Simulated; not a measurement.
Starting geometry of a relaxation of a model of amorphous Ta16O39, as a machine-learned potential (CHGNet) left it. It is a model cell: composition and starting density were chosen by hand, and all elements were melted together. Formal charges leave 2 electrons over.

```
CELL_PARAMETERS angstrom
      9.07921     0.00000     0.00000
      0.00000     9.07921     0.00000
      0.00000     0.00000     9.07921
ATOMIC_POSITIONS crystal
  Ta 0.46513 0.62964 0.98566
  Ta 0.13386 0.55856 0.80840
  Ta 0.36515 0.13019 0.89650
  Ta 0.35195 0.81050 0.68132
  Ta 0.33766 0.22383 0.28594
  Ta 0.72547 0.30124 0.13609
  Ta 0.79943 0.32532 0.72674
  Ta 0.91415 0.65503 0.16908
  Ta 0.68073 0.66620 0.52326
  Ta 0.87330 0.97161 0.62252
  Ta 0.29675 0.63330 0.33017
  Ta 0.95357 0.07921 0.29090
  Ta 0.54452 0.06861 0.52566
  Ta 0.71585 0.94682 0.95258
  Ta 0.45054 0.41460 0.62528
  Ta 0.10769 0.89771 0.94550
  O  0.16259 0.08042 0.85031
  O  0.14079 0.76010 0.73463
  O  0.95225 0.46172 0.78043
  O  0.43440 0.03481 0.35173
  O  0.23494 0.46415 0.65010
  O  0.85465 0.26760 0.30695
  O  0.26947 0.52747 0.96399
  O  0.39486 0.02101 0.68641
  O  0.67159 0.50589 0.66635
  O  0.48186 0.55891 0.46167
  O  0.60849 0.77217 0.91140
  O  0.41453 0.71057 0.17928
  O  0.53749 0.05118 0.98885
  O  0.63093 0.26073 0.59168
  O  0.13433 0.17434 0.32379
  O  0.74661 0.26636 0.91158
  O  0.58519 0.48068 0.03886
  O  0.54396 0.83067 0.55158
  O  0.28079 0.43133 0.29617
  O  0.78377 0.63572 0.34928
  O  0.86303 0.46847 0.10580
  O  0.06278 0.96755 0.13357
  O  0.79580 0.81499 0.11134
  O  0.09603 0.66877 0.27448
  O  0.55230 0.28168 0.24334
  O  0.92684 0.18287 0.64849
  O  0.32185 0.85188 0.91672
  O  0.38207 0.25214 0.50845
  O  0.91524 0.94122 0.84796
  O  0.83345 0.75842 0.62790
  O  0.27454 0.76624 0.49389
  O  0.43267 0.30460 0.81038
  O  0.79341 0.08960 0.11676
  O  0.30314 0.20308 0.07974
  O  0.00064 0.95035 0.45226
  O  0.68423 0.01123 0.73034
  O  0.02939 0.69066 0.97995
  O  0.74101 0.02126 0.44871
  O  0.43229 0.62562 0.75257
```

The numbers are results of PBE, scalar-relativistic without spin-orbit coupling (plane waves to 420 eV, PAW), not measurements. Sampling: the zone centre alone; Fermi-Dirac width 0.02 eV; no spin polarisation. The cell may change its volume and shape.

Bonds are counted up to Ta-Ta 3.12 Å, Ta-O 2.44 Å, O-O 1.58 Å. Two cations that share two anions don't count as bonded, nor two that share one unless they lie closer than Ta-Ta 3.04 Å.

**Question.** What does the relaxation do?

**Answer.** The energy falls by 24 meV/atom in 17 steps, and the largest force component goes from 0.64 to 0.005 eV/Å. The run converged. The volume changes by +4.8 %, to 784.2 Å³ (the energy change holds a step of up to some meV/atom where a fresh plane-wave basis is taken at the new cell). Stress components of up to 0.0 GPa stay. Mean coordination at one set of cut-offs (metal atoms count anions alone where O, N, F or Cl are present): Ta 5.62 to 5.69, O 2.31 to 2.33. A later run seeded with moments lost them.

**Question.** Which 12 atoms move most, and how (Å, apart from the cell's own change and a common shift)?

**Answer.** 
| atom | dx | dy | dz |
|---|---|---|---|
| O28 | -0.28 | -0.12 | -0.02 |
| Ta12 | 0.20 | 0.00 | -0.21 |
| O54 | -0.17 | 0.08 | 0.21 |
| O40 | -0.13 | -0.16 | 0.17 |
| Ta13 | -0.09 | 0.08 | 0.23 |
| O30 | -0.01 | -0.01 | 0.25 |
| O25 | 0.14 | -0.03 | -0.20 |
| O27 | 0.03 | -0.01 | 0.24 |
| O20 | -0.03 | 0.15 | 0.18 |
| O43 | -0.03 | -0.21 | -0.08 |
| O49 | 0.10 | 0.06 | -0.19 |
| O44 | 0.15 | 0.16 | 0.01 |
